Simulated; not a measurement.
Structure of amorphous Si30N40H6 (periodic cell):

```yaml
crystal:
  lattice:
    - [9.35886, 0.00000, 0.00000]
    - [0.00000, 9.35886, 0.00000]
    - [0.00000, 0.00000, 9.35886]
  atoms:
    - { symbol: Si, position: [0.73042, 0.94104, 0.00818] }
    - { symbol: Si, position: [0.76084, 0.36438, 0.50202] }
    - { symbol: Si, position: [0.99797, 0.26940, 0.49521] }
    - { symbol: Si, position: [0.94401, 0.80783, 0.19076] }
    - { symbol: Si, position: [0.58761, 0.75923, 0.24073] }
    - { symbol: Si, position: [0.02790, 0.93376, 0.50196] }
    - { symbol: Si, position: [0.54676, 0.81859, 0.58778] }
    - { symbol: Si, position: [0.93814, 0.53201, 0.00278] }
    - { symbol: Si, position: [0.28222, 0.80180, 0.39638] }
    - { symbol: Si, position: [0.03517, 0.56539, 0.32570] }
    - { symbol: Si, position: [0.62131, 0.22675, 0.19501] }
    - { symbol: Si, position: [0.83279, 0.27836, 0.96797] }
    - { symbol: Si, position: [0.12717, 0.04921, 0.23943] }
    - { symbol: Si, position: [0.39804, 0.22624, 0.96970] }
    - { symbol: Si, position: [0.57905, 0.50900, 0.00152] }
    - { symbol: Si, position: [0.79904, 0.72477, 0.45685] }
    - { symbol: Si, position: [0.17506, 0.97822, 0.96007] }
    - { symbol: Si, position: [0.19811, 0.49571, 0.53224] }
    - { symbol: Si, position: [0.63048, 0.13483, 0.71702] }
    - { symbol: Si, position: [0.44907, 0.77170, 0.90339] }
    - { symbol: Si, position: [0.92598, 0.07452, 0.76116] }
    - { symbol: Si, position: [0.70868, 0.61301, 0.76820] }
    - { symbol: Si, position: [0.73522, 0.49116, 0.23899] }
    - { symbol: Si, position: [0.23641, 0.77254, 0.69659] }
    - { symbol: Si, position: [0.43677, 0.34411, 0.59698] }
    - { symbol: Si, position: [0.52054, 0.10772, 0.47017] }
    - { symbol: Si, position: [0.12015, 0.28942, 0.81956] }
    - { symbol: Si, position: [0.34871, 0.48806, 0.80580] }
    - { symbol: Si, position: [0.43635, 0.97534, 0.16054] }
    - { symbol: Si, position: [0.91654, 0.78204, 0.76098] }
    - { symbol: N, position: [0.11163, 0.33202, 0.64042] }
    - { symbol: N, position: [0.76579, 0.13237, 0.08707] }
    - { symbol: N, position: [0.22927, 0.58774, 0.70548] }
    - { symbol: N, position: [0.84483, 0.93084, 0.85528] }
    - { symbol: N, position: [0.95538, 0.08573, 0.57704] }
    - { symbol: N, position: [0.55985, 0.74127, 0.75720] }
    - { symbol: N, position: [0.54059, 0.89742, 0.02097] }
    - { symbol: N, position: [0.01265, 0.17397, 0.30058] }
    - { symbol: N, position: [0.27738, 0.33976, 0.89851] }
    - { symbol: N, position: [0.29738, 0.08072, 0.07900] }
    - { symbol: N, position: [0.41416, 0.59206, 0.94989] }
    - { symbol: N, position: [0.60903, 0.25130, 0.56348] }
    - { symbol: N, position: [0.06673, 0.83834, 0.66324] }
    - { symbol: N, position: [0.68889, 0.33739, 0.32123] }
    - { symbol: N, position: [0.92528, 0.83707, 0.37889] }
    - { symbol: N, position: [0.36109, 0.81828, 0.56279] }
    - { symbol: N, position: [0.60505, 0.99422, 0.59404] }
    - { symbol: N, position: [0.37885, 0.46910, 0.47863] }
    - { symbol: N, position: [0.62255, 0.75823, 0.42239] }
    - { symbol: N, position: [0.76623, 0.83335, 0.14918] }
    - { symbol: N, position: [0.70969, 0.47083, 0.65196] }
    - { symbol: N, position: [0.00627, 0.62963, 0.14909] }
    - { symbol: N, position: [0.88097, 0.64116, 0.87045] }
    - { symbol: N, position: [0.80008, 0.73249, 0.63451] }
    - { symbol: N, position: [0.78536, 0.19974, 0.80355] }
    - { symbol: N, position: [0.08863, 0.41120, 0.39988] }
    - { symbol: N, position: [0.36708, 0.17788, 0.53656] }
    - { symbol: N, position: [0.99510, 0.36299, 0.93789] }
    - { symbol: N, position: [0.52590, 0.31755, 0.06331] }
    - { symbol: N, position: [0.28169, 0.85349, 0.86444] }
    - { symbol: N, position: [0.48569, 0.13154, 0.83359] }
    - { symbol: N, position: [0.59962, 0.59254, 0.17193] }
    - { symbol: N, position: [0.78965, 0.43280, 0.06919] }
    - { symbol: N, position: [0.06713, 0.92881, 0.10948] }
    - { symbol: N, position: [0.53026, 0.08895, 0.27874] }
    - { symbol: N, position: [0.40276, 0.82167, 0.25144] }
    - { symbol: N, position: [0.84254, 0.56033, 0.37555] }
    - { symbol: N, position: [0.08612, 0.10489, 0.85469] }
    - { symbol: N, position: [0.16775, 0.65936, 0.41406] }
    - { symbol: N, position: [0.17991, 0.96033, 0.38971] }
    - { symbol: H, position: [0.00773, 0.26230, 0.23648] }
    - { symbol: H, position: [0.41240, 0.06925, 0.78044] }
    - { symbol: H, position: [0.67682, 0.39190, 0.71916] }
    - { symbol: H, position: [0.38018, 0.43945, 0.37336] }
    - { symbol: H, position: [0.26395, 0.14979, 0.52280] }
    - { symbol: H, position: [0.84277, 0.11183, 0.16610] }
```

Methods: PBE, scalar-relativistic without spin-orbit coupling; r2SCAN, scalar-relativistic without spin-orbit coupling; HSE06, scalar-relativistic without spin-orbit coupling. Neutral PBE cell, which sets geometry, pressure and energy: sampling: a 2×2×2 Γ-centred mesh; Fermi-Dirac width 0.02 eV; no spin polarisation. The usual formal charges leave 6 electrons over, so the level spacing at the Fermi energy parts defect or band states and needn't be the band gap. Exact exchange is cut at the faces of this 9 Å cell, which leaves hybrid gaps a finite-size error.

The cell was made by melting and quenching with the CHGNet potential and then relaxed with DFT. N atoms were pushed apart during the dynamics, to hinder bonds among them. The hot cell started wider than the set density and was brought back towards it in steps. It is the lowest in DFT energy of 2 quenches. It is a model cell: composition and starting density were chosen by hand, and all elements were melted together. No dispersion term was used. Cooling ran many orders faster than in experiment, which tends to leave more defects and strain. A cell of this size samples the disorder only roughly. The volume was held where the preparation left it.

**Question.** Give the pressure, the energy against reference phases and the spacing of the highest filled and lowest empty levels.

**Answer.** 
| Property | Result |
|---|---|
| Pressure on a 2×2×2 Γ-centred mesh | -0.40 GPa |
| Largest force and stress component on that mesh (the relaxation ran on the zone centre alone) | 0.10 eV/Å and 7.1 GPa |
| Energy relative to beta Si3N4 + H2 gas (lowest mix at this level among the phases computed, not always the ambient ones) | 0.339 eV/atom |
| Level spacing at the Fermi energy on a 2×2×2 Γ-centred mesh (PBE) | 2.13 eV |
| Level spacing at the Fermi energy at the zone centre (PBE) | 2.22 eV |
| Level spacing at the Fermi energy at the zone centre (r2SCAN) | 2.59 eV |
| Level spacing at the Fermi energy at the zone centre (HSE06) | 3.27 eV |
| Distance between the nearest levels spread over more than a fifth of the atoms or a third of the atoms of their main element (six at least) (PBE, zone centre) | 2.51 eV |

**Question.** At PBE and the zone centre, how localised are the states just below and above the Fermi level (participation number: the atoms over which a state spreads)?

**Answer.** The highest filled state is spread over 9.7 atoms' worth, largest on Si15, with weights by element (charge in smoothed Voronoi cells) N 0.53, Si 0.44, H 0.04. The lowest empty state is spread over 15.3 atoms' worth, largest on Si13, with weights by element (charge in smoothed Voronoi cells) Si 0.49, N 0.46, H 0.05.

At PBE the levels at the filled edge of the gap are localised (band-tail or defect states), and the nearest spread-out levels lie 2.5 eV apart at the zone centre.

Neighbours within Si-Si 2.60 Å, Si-N 2.32 Å, Si-H 1.70 Å, N-N 1.70 Å, N-H 1.26 Å, H-H 0.90 Å count as bonded. Two cations that share two anions don't count as bonded, nor two that share one unless they lie closer than Si-Si 2.38 Å.

Added carriers, by PBE, scalar-relativistic without spin-orbit coupling run with an electronic-structure code on the zone centre alone. Charged cells keep the cell fixed and stand in a uniform background, with no image correction, at a width of 0.01 eV; where the count is odd the moment is locked at 1 μB, unless the neutral cell bore moments. Each starts from the undistorted neutral geometry alone. PBE's self-interaction favours spread-out carriers, so it can miss traps that a hybrid finds.

**Question.** What happens at PBE when the cell takes an extra electron and the atoms relax?

**Answer.** Relaxation lowers the charged cell by 0.95 eV. The largest moves are N40 0.36 Å, N38 0.23 Å, Si13 0.23 Å, H72 0.21 Å. The level that holds the added charge spreads over 5.6 atoms' worth, most on Si13 (weight 0.37): a localised (trapped) carrier, which neighbours of that atom can share. Bonds broken: Si13-N40. Bonds formed: Si5-N37. Made neutral again at that geometry, the cell lies +0.93 eV from the neutral start (a closed shell was imposed there, with levels 0.24 eV apart, so this is an upper bound).

**Question.** What happens at PBE when the cell takes a hole and the atoms relax?

**Answer.** Relaxation lowers the charged cell by 0.98 eV. The largest moves are H73 0.62 Å, Si15 0.31 Å, Si22 0.28 Å, N63 0.23 Å. The level that was emptied spreads over 17.4 atoms' worth, most on Si15 (weight 0.16): a partly localised carrier. Bonds broken: Si2-N67, though this one was already stretched to just under the 2.32 Å cutoff in the neutral cell, so a small move takes it off the count. Made neutral again at that geometry, the cell lies +0.88 eV from the neutral start.

A PBE run started with 1 μB on atoms that lack a bond or may hold spare charge lost its moments; other starts weren't tried.
